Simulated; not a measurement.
A structure of Cu2CdSn(S,Se)4 alloy cell CdCu2SnSSe3 (kesterite start) off equilibrium:

```
CELL_PARAMETERS angstrom
      5.81212     0.00003     0.00174
      0.00003     5.81258     0.00270
      0.00348     0.00539    11.60258
ATOMIC_POSITIONS crystal
  Cu 0.01390 0.01214 0.98980
  Cu 0.51286 0.48665 0.51014
  Cu 0.00014 0.50053 0.25001
  Cu 0.49834 0.02442 0.74996
  Cd 0.49991 0.99928 0.25001
  Cd 0.99846 0.48213 0.75004
  Sn 0.98942 0.00844 0.50708
  Sn 0.49028 0.49044 0.99297
  Se 0.21877 0.74561 0.11870
  S  0.71747 0.24250 0.62557
  Se 0.24541 0.28113 0.38143
  Se 0.74343 0.77754 0.87472
  Se 0.27711 0.75709 0.62531
  Se 0.78115 0.25551 0.11871
  S  0.25803 0.21791 0.87437
  Se 0.75533 0.71870 0.38120
```

All values below come from PBE (plane waves to 420 eV, PAW). No spin–orbit coupling. Its k-point mesh 4×4×2, Fermi–Dirac width 0.01 eV.

What forces act on the atoms (eV/Å, in the order given)?


| atom | Fx | Fy | Fz |
|---|---|---|---|
| Cu1 | -0.027 | -0.054 | 0.040 |
| Cu2 | -0.044 | 0.046 | -0.041 |
| Cu3 | 0.019 | 0.028 | -0.001 |
| Cu4 | -0.006 | -0.092 | -0.007 |
| Cd5 | 0.020 | -0.054 | 0.001 |
| Cd6 | -0.022 | 0.129 | 0.003 |
| Sn7 | 0.063 | -0.172 | -0.147 |
| Sn8 | 0.111 | 0.142 | 0.138 |
| Se9 | -0.112 | -0.020 | 0.128 |
| S10 | 0.002 | 0.046 | 0.194 |
| Se11 | -0.035 | 0.103 | -0.137 |
| Se12 | 0.028 | 0.041 | -0.246 |
| Se13 | 0.089 | -0.027 | 0.248 |
| Se14 | 0.031 | -0.068 | 0.140 |
| S15 | -0.036 | -0.021 | -0.184 |
| Se16 | -0.082 | -0.028 | -0.130 |
